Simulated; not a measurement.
```xyz
32
Lattice="6.8539 -0.0115 0.0021 -3.4369 5.9314 -0.0008 0.0034 0.0005 11.0620" Properties=species:S:1:pos:R:3 pbc="T T T"
Zn     0.1384     2.0594     0.0726
Zn     0.0167     1.9654     5.6006
Zn    -1.5906     5.0163    -0.2539
Zn    -1.6911     4.9867     5.5554
Zn     3.2641     1.8881     0.2523
Zn     3.4199     1.9283     5.5042
Zn     1.5406     4.8167    -0.0944
Zn     1.6909     4.9635     5.4484
Zn     1.6780     1.1215     2.9328
Zn     1.7317     1.0254     8.2711
Zn    -0.0362     3.7688     3.0410
Zn     0.0064     3.9463     8.1728
Zn     5.1737     1.1546     2.8721
Zn     5.1239     0.9822     8.0156
Zn     3.4674     3.7806     3.0235
Zn     3.4057     3.9396     7.8908
O      0.0302     1.9905     2.1605
O      0.0316     1.9748     7.5905
S     -1.6944     4.9540     2.0688
O     -1.6848     4.9902     7.5691
O      3.4056     1.9483     2.2651
O      3.3996     1.9291     7.4791
S      1.7070     4.9146     2.1988
O      1.6751     4.9484     7.4499
O      1.6946     1.0147     4.9295
O      1.7162     1.0319    10.3512
O     -0.0254     3.9205     5.0150
O     -0.0208     3.9038    10.2255
O      5.1637     1.0327     4.9093
S      5.1280     1.0249    10.3224
O      3.4476     3.9349     5.0226
S      3.4093     3.8702    10.1776
```

The mixing enthalpy is taken against the end members in the wurtzite type (which need not be the stable form of ZnS), relaxed in the same cell and mesh.

All values below come from PBE (plane waves to 420 eV, PAW). Scalar-relativistic, without spin–orbit coupling; PBE gaps are too small against experiment. Its k-point mesh 4×4×2, Fermi–Dirac width 0.01 eV.

Problem. Give the composition and order of this alloy cell, and its volume, bond lengths, mixing enthalpy and gap.

Solution. A 32-atom cell of Zn(O,S) started in the wurtzite structure, site fractions O 0.750, S 0.250, short-range order +0.06 in the first shell of the mixed sites (0 is random, a negative value favours unlike neighbours), space group P1 at the end.
| Quantity | Value |
|---|---|
| volume per atom | 14.04 Å³ |
| O–Zn bonds | 2.038 Å on average, from 1.958 to 2.092 (48) |
| S–Zn bonds | 2.274 Å on average, from 2.236 to 2.326 (16) |
| mixing enthalpy per site of the mixed sublattice | 162 meV |
| departure of the mean lattice parameter from Vegard's line | under 0.15 %, inside the noise of the relaxations |
| PBE gap over the mesh and listed points off it | 0.09 eV |
| gap bowing from this cell (PBE) | 5.3 eV |
